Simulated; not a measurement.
A structure of MoSe2 on InSe (MoSe2 trigonal-prismatic (1H); layers strained to one cell) off equilibrium:

```xyz
75
Lattice="12.0872 0.0000 0.0000 -6.0436 10.4679 0.0000 0.0000 0.0000 29.9200" Properties=species:S:1:pos:R:3 pbc="T T T"
Se     2.0145     1.1631     9.0000
Se     0.0000     4.6524     9.0000
Se    -2.0145     8.1417     9.0000
Se     6.0436     1.1631     9.0000
Se     4.0291     4.6524     9.0000
Se     2.0145     8.1417     9.0000
Se    10.0727     1.1631     9.0000
Se     8.0582     4.6524     9.0000
Se     6.0436     8.1417     9.0000
In     0.0000     2.3262    10.2800
In    -2.0145     5.8155    10.2800
In    -4.0291     9.3048    10.2800
In     4.0291     2.3262    10.2800
In     2.0145     5.8155    10.2800
In     0.0000     9.3048    10.2800
In     8.0582     2.3262    10.2800
In     6.0436     5.8155    10.2800
In     4.0291     9.3048    10.2800
In     0.0000     2.3262    13.1000
In    -2.0145     5.8155    13.1000
In    -4.0291     9.3048    13.1000
In     4.0291     2.3262    13.1000
In     2.0145     5.8155    13.1000
In     0.0000     9.3048    13.1000
In     8.0582     2.3262    13.1000
In     6.0436     5.8155    13.1000
In     4.0291     9.3048    13.1000
Se     2.0145     1.1631    14.3800
Se     0.0000     4.6524    14.3800
Se    -2.0145     8.1417    14.3800
Se     6.0436     1.1631    14.3800
Se     4.0291     4.6524    14.3800
Se     2.0145     8.1417    14.3800
Se    10.0727     1.1631    14.3800
Se     8.0582     4.6524    14.3800
Se     6.0436     8.1417    14.3800
Se     3.7191     1.0736    17.5800
Se     2.7894     4.2945    17.5800
Se     1.8596     7.5154    17.5800
Se     6.9734     0.2684    17.5800
Se     6.0436     3.4893    17.5800
Se     5.1138     6.7102    17.5800
Se     4.1840     9.9311    17.5800
Se     9.2979     2.6841    17.5800
Se     8.3681     5.9050    17.5800
Se    -4.6489     9.1258    17.5800
Se     0.4649     1.8788    17.5800
Se    -0.4649     5.0997    17.5800
Se    -1.3947     8.3206    17.5800
Mo     2.3245     2.4157    19.2500
Mo     1.3947     5.6365    19.2500
Mo     0.4649     8.8574    19.2500
Mo     5.5787     1.6104    19.2500
Mo     4.6489     4.8313    19.2500
Mo     3.7191     8.0522    19.2500
Mo     8.8330     0.8052    19.2500
Mo     7.9032     4.0261    19.2500
Mo     6.9734     7.2470    19.2500
Mo     0.0000     0.0000    19.2500
Mo    -0.9298     3.2209    19.2500
Mo    -1.8596     6.4418    19.2500
Mo    -2.7894     9.6626    19.2500
Se     3.7191     1.0736    20.9200
Se     2.7894     4.2945    20.9200
Se     1.8596     7.5154    20.9200
Se     6.9734     0.2684    20.9200
Se     6.0436     3.4893    20.9200
Se     5.1138     6.7102    20.9200
Se     4.1840     9.9311    20.9200
Se     9.2979     2.6841    20.9200
Se     8.3681     5.9050    20.9200
Se    -4.6489     9.1258    20.9200
Se     0.4649     1.8788    20.9200
Se    -0.4649     5.0997    20.9200
Se    -1.3947     8.3206    20.9200
```

Computed with PBE+D3(BJ) (plane waves to 420 eV, PAW). No spin–orbit coupling; the runs are not spin-polarised. Its k-point mesh 3×3×1, Fermi–Dirac width 0.01 eV. A dipole correction is on.

**Question.** What forces act on the atoms (eV/Å, in the order given)?

**Answer.** 
```
atom      Fx      Fy      Fz
----  ------  ------  ------
Se1    0.003   0.003  -0.086
Se2    0.002   0.003  -0.077
Se3    0.001  -0.003  -0.077
Se4   -0.003   0.001  -0.080
Se5    0.002   0.002  -0.080
Se6   -0.003   0.000  -0.077
Se7   -0.004   0.001  -0.086
Se8    0.001  -0.003  -0.080
Se9    0.001  -0.004  -0.086
In10  -0.002  -0.009   0.202
In11  -0.001  -0.006   0.192
In12  -0.007   0.006   0.202
In13  -0.008   0.002   0.199
In14   0.005   0.002   0.192
In15  -0.005   0.003   0.192
In16   0.002  -0.008   0.199
In17   0.006   0.006   0.199
In18   0.009   0.003   0.202
In19   0.006  -0.008  -0.217
In20  -0.023   0.003  -0.218
In21  -0.010  -0.001  -0.217
In22   0.016  -0.011  -0.202
In23   0.009  -0.021  -0.218
In24   0.014   0.019  -0.218
In25   0.002   0.020  -0.202
In26  -0.018  -0.008  -0.202
In27   0.004   0.010  -0.217
Se28  -0.007  -0.005   0.093
Se29   0.073  -0.063  -0.086
Se30  -0.091  -0.032  -0.086
Se31  -0.066   0.047   0.062
Se32   0.074   0.034   0.062
Se33   0.018   0.095  -0.086
Se34   0.007  -0.003   0.093
Se35  -0.008  -0.081   0.062
Se36  -0.001   0.008   0.093
Se37   0.054   0.003   0.294
Se38  -0.066  -0.034   0.374
Se39  -0.021  -0.095   0.590
Se40   0.062  -0.040   0.374
Se41   0.000   0.000   0.228
Se42  -0.025  -0.048   0.294
Se43  -0.004  -0.044   0.301
Se44  -0.030   0.046   0.294
Se45   0.004   0.074   0.374
Se46   0.040   0.019   0.301
Se47  -0.037   0.025   0.301
Se48  -0.071   0.066   0.590
Se49   0.093   0.029   0.590
Mo50  -0.013  -0.010  -0.039
Mo51  -0.024  -0.011   0.029
Mo52   0.021  -0.015   0.029
Mo53   0.014  -0.012  -0.037
Mo54  -0.018  -0.006  -0.037
Mo55  -0.007  -0.015  -0.024
Mo56   0.015  -0.007  -0.039
Mo57   0.004   0.018  -0.037
Mo58  -0.002   0.016  -0.039
Mo59   0.000   0.000  -0.062
Mo60  -0.009   0.014  -0.024
Mo61   0.002   0.026   0.029
Mo62   0.016   0.001  -0.024
Se63   0.000  -0.003  -0.307
Se64  -0.003   0.001  -0.307
Se65  -0.002   0.000  -0.303
Se66   0.000  -0.003  -0.307
Se67   0.000   0.000  -0.310
Se68  -0.003   0.001  -0.307
Se69  -0.001   0.000  -0.305
Se70   0.002   0.002  -0.307
Se71   0.002   0.002  -0.307
Se72   0.000   0.000  -0.305
Se73   0.000   0.001  -0.305
Se74   0.001   0.002  -0.303
Se75   0.001  -0.002  -0.303
```
